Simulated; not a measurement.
## hcp Ti (0 0 1) on spinel Ge3N4 (1 1 1) (film strained to the substrate, started from cuts of the bulks and a machine-learned relaxation; slabs Ge18N24 and Ti16, which can lie off the formulas)

A periodic stack without vacuum, hcp Ti (0 0 1) on spinel Ge3N4 (1 1 1) (film strained to the substrate, started from cuts of the bulks and a machine-learned relaxation; slabs Ge18N24 and Ti16, which can lie off the formulas): substrate slab Ge18N24, film Ti16, surface cells [[0, -1], [1, -1]] and [[-2, -2], [0, -2]], film strained by 0.0 and 0.0 %, outermost planes N/Ge and Ti/Ti as cut, which need not be the usual terminations and can put a slab off its formula.

The start was prepared with a machine-learned potential, and the result is one local minimum, with the in-plane cell held and forces under 0.04 eV/Å; the film can end far from its bulk form.

Computed with PBE (plane waves to 420 eV, PAW). Spin–orbit coupling is left out; the runs are not spin-polarised; PBE gaps are too small against experiment. Its k-point mesh 5×5×1, Fermi–Dirac width 0.05 eV.

| Quantity | Result |
|---|---|
| interface area | 29.9 Å² |
| period | 23.84 Å |
| heights between the nearest atoms of the two slabs at the two interfaces | 1.74 and 0.84 Å |
| Ge–Ti contacts across the interfaces within 1.22 times the sum of covalent radii | 12, mean 2.83 Å |
| N–Ti contacts across the interfaces within 1.22 times the sum of covalent radii | 12, mean 2.13 Å |

```
CELL_PARAMETERS angstrom
      5.87778    -0.00070     0.10377
      2.93809     5.09011     0.13160
      1.64938    -0.89898    23.85988
ATOMIC_POSITIONS crystal
  Ge 0.20295 0.45800 0.17505
  Ge 0.58081 0.27925 0.07535
  Ge 0.07407 0.27894 0.07554
  Ge 0.07412 0.78627 0.07558
  Ge 0.85839 0.12749 0.20147
  Ge 0.54650 0.78890 0.14894
  Ge 0.45487 0.81181 0.37683
  Ge 0.82815 0.63508 0.27580
  Ge 0.32843 0.63514 0.27593
  Ge 0.32847 0.13472 0.27587
  Ge 0.11055 0.48111 0.40169
  Ge 0.79784 0.14271 0.35127
  Ge 0.71440 0.16598 0.57732
  Ge 0.07912 0.99005 0.47656
  Ge 0.57952 0.98891 0.47817
  Ge 0.58161 0.48745 0.47705
  Ge 0.33238 0.81367 0.59790
  Ge 0.05006 0.50151 0.56192
  N  0.37995 0.14144 0.12209
  N  0.89114 0.11952 0.12016
  N  0.91279 0.60854 0.12202
  N  0.77245 0.95021 0.02275
  N  0.37988 0.60839 0.12212
  N  0.24902 0.94983 0.02355
  N  0.26425 0.44226 0.02476
  N  0.77195 0.42704 0.02288
  N  0.63146 0.49516 0.32391
  N  0.14337 0.47271 0.32048
  N  0.16432 0.96230 0.32396
  N  0.02628 0.30783 0.22647
  N  0.63147 0.96225 0.32387
  N  0.49262 0.30788 0.22659
  N  0.51381 0.79695 0.22956
  N  0.02626 0.77427 0.22652
  N  0.88202 0.85125 0.52700
  N  0.39332 0.82474 0.51933
  N  0.41916 0.31520 0.52748
  N  0.27675 0.65990 0.42781
  N  0.88528 0.31786 0.52634
  N  0.74588 0.66127 0.42815
  N  0.76496 0.15067 0.43131
  N  0.27769 0.12986 0.42803
  Ti 0.90948 0.88960 0.67183
  Ti 0.90374 0.39752 0.67128
  Ti 0.43031 0.91594 0.68671
  Ti 0.39659 0.40662 0.67105
  Ti 0.69467 0.24414 0.76508
  Ti 0.71543 0.73957 0.77522
  Ti 0.19097 0.26227 0.77086
  Ti 0.19846 0.74930 0.76973
  Ti 0.82873 0.92640 0.86950
  Ti 0.82449 0.42966 0.86991
  Ti 0.33737 0.92327 0.87116
  Ti 0.33065 0.42877 0.86503
  Ti 0.62912 0.26652 0.96430
  Ti 0.61158 0.77251 0.98744
  Ti 0.11914 0.26442 0.96466
  Ti 0.11957 0.77768 0.96474
```
